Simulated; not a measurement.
A periodic model of amorphous Si45N60 on wurtzite GaN (1-100): Atoms 1 to 96 are the crystal's; the lateral cell is the crystal's, and c was relaxed. No test for moments was run.

```
CELL_PARAMETERS angstrom
      9.65543     0.00000     0.00000
      0.00000    10.48619     0.00000
      0.00000     0.00000    23.00891
ATOMIC_POSITIONS crystal
  Ga 0.98916 0.24291 0.01085
  Ga 0.99603 0.74670 0.01491
  Ga 0.32300 0.24115 0.00775
  Ga 0.32492 0.73377 0.01616
  Ga 0.65450 0.24177 0.01376
  Ga 0.65215 0.74193 0.01292
  Ga 0.15854 0.99152 0.05015
  Ga 0.16484 0.48784 0.05103
  Ga 0.48650 0.98744 0.05447
  Ga 0.49631 0.48757 0.05382
  Ga 0.82235 0.98926 0.05157
  Ga 0.83192 0.48870 0.05565
  Ga 0.16293 0.24493 0.13198
  Ga 0.16369 0.74429 0.13427
  Ga 0.49407 0.24438 0.13407
  Ga 0.49659 0.74361 0.13587
  Ga 0.82895 0.24401 0.13395
  Ga 0.82916 0.74420 0.13266
  Ga 0.99856 0.99694 0.17226
  Ga 0.00003 0.49666 0.17428
  Ga 0.32775 0.99646 0.17414
  Ga 0.33031 0.49650 0.17509
  Ga 0.66324 0.99689 0.17340
  Ga 0.66259 0.49631 0.17445
  Ga 0.00308 0.25235 0.25404
  Ga 0.00238 0.75123 0.25296
  Ga 0.33353 0.25193 0.25476
  Ga 0.33296 0.75272 0.25547
  Ga 0.66353 0.25293 0.25518
  Ga 0.66791 0.75191 0.25423
  Ga 0.16940 0.00360 0.29632
  Ga 0.16878 0.50410 0.29633
  Ga 0.49981 0.00260 0.29363
  Ga 0.49810 0.50483 0.29781
  Ga 0.83866 0.00508 0.29154
  Ga 0.82980 0.50352 0.29298
  Ga 0.17487 0.26071 0.37790
  Ga 0.18086 0.75985 0.37658
  Ga 0.50525 0.26417 0.37952
  Ga 0.49927 0.75992 0.37574
  Ga 0.83363 0.26323 0.37233
  Ga 0.84097 0.75805 0.37186
  Ga 0.00891 0.00508 0.41492
  Ga 0.99292 0.52365 0.40812
  Ga 0.34512 0.01267 0.41621
  Ga 0.33008 0.51754 0.42521
  Ga 0.67430 0.02650 0.40434
  Ga 0.66157 0.50111 0.41888
  N  0.98862 0.04932 0.00965
  N  0.99710 0.55188 0.01432
  N  0.32544 0.04833 0.00521
  N  0.33084 0.54497 0.00562
  N  0.65029 0.04306 0.01371
  N  0.66758 0.55262 0.01960
  N  0.15776 0.30083 0.04953
  N  0.16089 0.80450 0.05358
  N  0.48880 0.30085 0.05303
  N  0.49039 0.80092 0.05558
  N  0.82450 0.30140 0.05144
  N  0.82424 0.80348 0.04988
  N  0.16395 0.05693 0.12967
  N  0.16636 0.55561 0.13105
  N  0.49357 0.05621 0.13300
  N  0.49507 0.55560 0.13317
  N  0.82964 0.05605 0.13135
  N  0.83225 0.55615 0.13463
  N  0.99817 0.30861 0.17176
  N  0.99641 0.80876 0.17126
  N  0.32760 0.30849 0.17274
  N  0.32890 0.80867 0.17358
  N  0.66185 0.30820 0.17262
  N  0.66518 0.80893 0.17251
  N  0.00572 0.06438 0.25180
  N  0.00181 0.56269 0.25418
  N  0.33231 0.06361 0.25346
  N  0.33245 0.56437 0.25463
  N  0.66774 0.06401 0.25287
  N  0.66284 0.56390 0.25360
  N  0.17016 0.31581 0.29571
  N  0.16450 0.81586 0.29366
  N  0.49620 0.31742 0.29465
  N  0.50231 0.81498 0.29198
  N  0.83506 0.31653 0.29008
  N  0.83845 0.81742 0.29128
  N  0.17279 0.07442 0.37796
  N  0.17039 0.57068 0.37693
  N  0.50337 0.07819 0.37110
  N  0.49516 0.56977 0.37864
  N  0.84949 0.07390 0.37077
  N  0.82414 0.57433 0.37166
  N  0.00414 0.32951 0.40729
  N  0.01330 0.80950 0.41857
  N  0.34257 0.31978 0.42966
  N  0.33926 0.83576 0.40653
  N  0.67323 0.32338 0.40930
  N  0.67639 0.83139 0.40337
  Si 0.84212 0.07090 0.51886
  Si 0.05362 0.55392 0.82160
  Si 0.02433 0.86005 0.69656
  Si 0.76280 0.50888 0.64137
  Si 0.33052 0.19485 0.78662
  Si 0.06258 0.12751 0.65823
  Si 0.68823 0.84578 0.47865
  Si 0.63295 0.32338 0.66029
  Si 0.31829 0.66009 0.81171
  Si 0.48991 0.93675 0.82566
  Si 0.90962 0.66027 0.73361
  Si 0.66587 0.53944 0.94230
  Si 0.03196 0.30240 0.76740
  Si 0.79308 0.14660 0.73650
  Si 0.28500 0.97664 0.72285
  Si 0.98978 0.82023 0.49701
  Si 0.03768 0.03755 0.79885
  Si 0.47183 0.80778 0.64137
  Si 0.08331 0.81352 0.87800
  Si 0.31660 0.25006 0.50371
  Si 0.16666 0.35645 0.58584
  Si 0.03188 0.62613 0.60957
  Si 0.44980 0.95549 0.53424
  Si 0.22272 0.94456 0.61740
  Si 0.37947 0.22249 0.65026
  Si 0.98854 0.34409 0.48186
  Si 0.69542 0.87175 0.73064
  Si 0.63840 0.05151 0.93664
  Si 0.81109 0.59816 0.52158
  Si 0.45375 0.72246 0.89879
  Si 0.97578 0.05597 0.93229
  Si 0.32022 0.96624 0.93707
  Si 0.49287 0.29363 0.90184
  Si 0.87314 0.24434 0.58624
  Si 0.64998 0.05713 0.62931
  Si 0.92596 0.35849 0.88659
  Si 0.18814 0.54867 0.70279
  Si 0.78545 0.47431 0.77738
  Si 0.97875 0.56372 0.93785
  Si 0.27143 0.72159 0.54662
  Si 0.80755 0.95925 0.84072
  Si 0.50091 0.65557 0.52477
  Si 0.36077 0.47771 0.93371
  Si 0.52708 0.58943 0.71815
  Si 0.53232 0.34084 0.76791
  N  0.28294 0.89397 0.55238
  N  0.70452 0.02262 0.69954
  N  0.31621 0.86145 0.67223
  N  0.98836 0.98544 0.50014
  N  0.04735 0.96047 0.63691
  N  0.87890 0.23465 0.51175
  N  0.14528 0.69836 0.82191
  N  0.15480 0.33954 0.51123
  N  0.35727 0.58670 0.87759
  N  0.38620 0.09518 0.49679
  N  0.58355 0.48840 0.65977
  N  0.86210 0.08715 0.79880
  N  0.79913 0.99479 0.91322
  N  0.25371 0.09818 0.66281
  N  0.34082 0.80593 0.94252
  N  0.58015 0.75446 0.69948
  N  0.04624 0.24379 0.60819
  N  0.48431 0.99927 0.89699
  N  0.33012 0.29485 0.58625
  N  0.77418 0.35437 0.61875
  N  0.52937 0.81611 0.50547
  N  0.54853 0.19316 0.63442
  N  0.34578 0.59690 0.73762
  N  0.08966 0.72105 0.55266
  N  0.33924 0.61416 0.49704
  N  0.96733 0.22320 0.92560
  N  0.88816 0.35029 0.81146
  N  0.42532 0.78583 0.82794
  N  0.06809 0.47100 0.88695
  N  0.38497 0.28705 0.72350
  N  0.11031 0.45676 0.75864
  N  0.38740 0.03300 0.77765
  N  0.82497 0.47888 0.92173
  N  0.64109 0.56401 0.50455
  N  0.97170 0.90184 0.83677
  N  0.85689 0.60299 0.59679
  N  0.96095 0.19896 0.71230
  N  0.14812 0.18611 0.79782
  N  0.00715 0.72441 0.93157
  N  0.80132 0.09361 0.59325
  N  0.12036 0.94677 0.74662
  N  0.32533 0.31250 0.93192
  N  0.69649 0.01025 0.48766
  N  0.41993 0.68758 0.59433
  N  0.88706 0.60754 0.80442
  N  0.61356 0.69817 0.93037
  N  0.82662 0.75966 0.50619
  N  0.53689 0.44363 0.92356
  N  0.45963 0.26953 0.82781
  N  0.53668 0.94495 0.60441
  N  0.06427 0.68777 0.68692
  N  0.62628 0.21208 0.93139
  N  0.68273 0.28119 0.73319
  N  0.83422 0.52644 0.70786
  N  0.93048 0.50046 0.48890
  N  0.66137 0.90574 0.80454
  N  0.14654 0.49974 0.62892
  N  0.59920 0.49845 0.77833
  N  0.14503 0.96929 0.90908
  N  0.86160 0.81414 0.71987
```

Computed with PBE, scalar-relativistic without spin-orbit coupling (plane waves to 420 eV, PAW).

The film was packed at random, melted and quenched on the CHGNet potential while the crystal's atoms were held, annealed with the faces free, and all was then relaxed with DFT. N atoms were pushed apart under 1.9 Å during the dynamics, to hinder bonds among them. The hot cell started wider than the set density and was brought back towards it in steps. It is the lowest in DFT energy of 8 quenches. It is a model cell: composition and starting density were chosen by hand. No dispersion term was used.

Bonds are counted up to Ga-Ga 2.68 Å, Ga-N 2.26 Å, Ga-Si 2.56 Å, N-N 1.70 Å, N-Si 2.10 Å, Si-Si 2.60 Å. Two cations that share two anions don't count as bonded, nor two that share one unless they lie closer than Ga-Ga 2.61 Å, Ga-Si 2.49 Å, Si-Si 2.38 Å.

Q: Which bonds join crystal and film, and how many per nm² of interface (two interfaces a cell)?

A: Ga-N: 12 (5.9 per nm²), N-Si: 10 (4.9 per nm²).

Q: Give the coordination and bond lengths of the film's atoms.

A: 
```yaml
Mean coordination of N: 3.03 (58 with 3, 2 with 4)
Mean coordination of Si by anions: 4.00 (45 with 4)
Mean N-Si bond: 1.767 Å (spread 0.059 Å)
Bond angle at N: mean 115.1°, spread 16.7°
Bond angle at Si: mean 109.3°, spread 12.5°
```
